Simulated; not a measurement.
Structure of amorphous Si24O48Au (periodic cell): The frame is taken from the quench, at a set temperature of 300 K (mean kinetic temperature of the stretch 326 K), run with the CHGNet potential and a short-range wall. O atoms were pushed apart under 1.9 Å during the dynamics, to hinder bonds among them. The volume is set by the preparation, not predicted. It is a model cell: composition and starting density were chosen by hand, and all elements were melted together. The stretch lasted under a few ps.

```
AuO48Si24
1.0
   10.33974     0.00000     0.00000
    0.00000    10.33974     0.00000
    0.00000     0.00000    10.33974
Si O Au
24 48 1
Direct
  0.32184   0.21615   0.23303
  0.12303   0.69972   0.25047
  0.28703   0.50314   0.87611
  0.29260   0.22350   0.95627
  0.88331   0.89812   0.93609
  0.96318   0.84664   0.43382
  0.58229   0.77733   0.21585
  0.15060   0.97268   0.84706
  0.71285   0.03669   0.13317
  0.20599   0.83227   0.57782
  0.54687   0.47900   0.44972
  0.38283   0.71236   0.40873
  0.12339   0.73591   0.97030
  0.72432   0.53242   0.14597
  0.93534   0.47486   0.33952
  0.53800   0.10584   0.88964
  0.31931   0.37504   0.59691
  0.78017   0.64353   0.52604
  0.15503   0.41570   0.35866
  0.68971   0.77029   0.74905
  0.33215   0.09121   0.50611
  0.55434   0.00908   0.67598
  0.54616   0.64180   0.95712
  0.62396   0.28719   0.24330
  0.07714   0.77199   0.51954
  0.66524   0.64098   0.25072
  0.43890   0.23115   0.90283
  0.21898   0.44014   0.49596
  0.98916   0.98117   0.85002
  0.82722   0.77714   0.45102
  0.43409   0.56415   0.37861
  0.63512   0.12545   0.76393
  0.18057   0.61990   0.87473
  0.24104   0.35579   0.24749
  0.63473   0.86805   0.63725
  0.29740   0.12840   0.35668
  0.48101   0.81167   0.33143
  0.23964   0.96575   0.50218
  0.47542   0.24206   0.22119
  0.69415   0.59332   0.99990
  0.86297   0.50045   0.20235
  0.86418   0.52609   0.46560
  0.47492   0.05371   0.54667
  0.51107   0.74930   0.07969
  0.27116   0.16111   0.09741
  0.25218   0.72025   0.33156
  0.01427   0.81463   0.28085
  0.20069   0.87693   0.73032
  0.85109   0.99540   0.05837
  0.60152   0.07556   0.02850
  0.45416   0.99001   0.80442
  0.47027   0.38450   0.54872
  0.71674   0.15593   0.23891
  0.31665   0.46928   0.72159
  0.63777   0.38211   0.36451
  0.33562   0.74335   0.55887
  0.67919   0.90055   0.20674
  0.63090   0.60090   0.51030
  0.75610   0.86446   0.85759
  0.66133   0.38848   0.12499
  0.07544   0.55923   0.32423
  0.56549   0.70559   0.80903
  0.01625   0.34199   0.36376
  0.24190   0.37364   0.95356
  0.15127   0.66431   0.10762
  0.79811   0.67080   0.68573
  0.21327   0.11528   0.86754
  0.96198   0.76014   0.96287
  0.19740   0.86982   0.96740
  0.95171   0.00159   0.43588
  0.28672   0.21853   0.59465
  0.42397   0.54323   0.95061
  0.87918   0.09425   0.58818
```

Calculation: PBE, scalar-relativistic without spin-orbit coupling (plane waves to 420 eV, PAW). Sampling: the zone centre alone; Fermi-Dirac width 0.02 eV; collinear spin, started from a total moment of 1 μB (at the end a net moment of 1.0 μB).

Question: What static pressure (without the ions' kinetic part) does the frame have on this sampling and cutoff?

Answer: 1.66 GPa

Question: What forces act on the atoms?

Answer: 
```
atom     Fx     Fy     Fz
----  -----  -----  -----
Si1    0.36   0.96   0.27
Si2   -1.10   2.66   2.49
Si3    0.73   0.29  -0.64
Si4   -1.43  -0.61  -1.32
Si5    2.13   0.78   0.22
Si6    0.98   2.69  -1.48
Si7    0.85  -0.15   0.32
Si8   -0.40  -0.66   0.56
Si9    1.21  -1.32   0.12
Si10   1.07   1.85   1.50
Si11  -0.06   0.93   0.59
Si12   1.17  -0.21   0.14
Si13  -1.50  -1.74  -0.39
Si14  -2.49   0.70  -1.07
Si15  -2.00   0.13  -0.45
Si16  -0.79  -0.10  -1.38
Si17   0.95  -0.78   0.37
Si18   0.39   1.59   0.92
Si19   1.09  -0.78   0.48
Si20   1.65   1.26  -0.80
Si21  -2.38   0.63  -0.25
Si22   1.23  -1.10   0.46
Si23   0.11   1.61   0.35
Si24  -0.01  -0.92  -2.01
O25   -1.10  -0.51   0.52
O26   -0.01  -0.01  -0.91
O27    0.92  -0.56   0.39
O28   -0.31   0.37  -0.14
O29    1.19   0.13  -0.07
O30   -1.71  -2.17   0.80
O31   -0.21  -0.10  -0.01
O32    0.12  -0.33  -0.75
O33   -0.11   0.17  -0.01
O34    0.86  -0.08  -0.15
O35   -1.17   2.10   0.28
O36    0.53   0.49  -0.38
O37   -0.11  -0.42   0.83
O38   -0.12   0.07   0.58
O39    0.19   0.30   0.22
O40   -0.19  -0.30   0.26
O41    2.35  -0.34   0.86
O42    0.38  -0.57   0.31
O43    1.76  -0.25   0.34
O44   -0.27  -0.92  -1.97
O45    0.06  -0.41   0.49
O46   -1.19   0.29  -1.41
O47    1.06  -2.03  -0.42
O48   -0.61   0.26  -0.54
O49   -1.06   0.33   0.25
O50   -0.20  -0.10  -0.37
O51    0.77   0.10   0.45
O52    0.17   0.01  -0.10
O53   -0.20   0.66  -0.26
O54   -0.62  -0.51   1.22
O55    0.19   0.39   1.37
O56    0.89  -0.73  -0.68
O57   -0.43   0.24  -0.06
O58   -0.36  -0.93   0.23
O59   -0.80  -0.45  -0.12
O60   -0.38  -0.47   0.43
O61    0.46  -0.33  -0.42
O62   -1.56  -1.76   2.47
O63   -0.97  -0.02  -0.10
O64   -0.60  -0.50  -0.26
O65    0.10  -0.48  -0.84
O66   -0.51  -0.02  -1.02
O67   -0.19   0.29  -0.23
O68    1.01  -0.20   0.27
O69    0.10   1.81  -0.34
O70    0.78  -1.41  -0.94
O71    0.13   0.17   0.25
O72   -0.08   0.20  -0.40
Au73  -0.68   0.84   1.06
```
(forces in eV/Å)
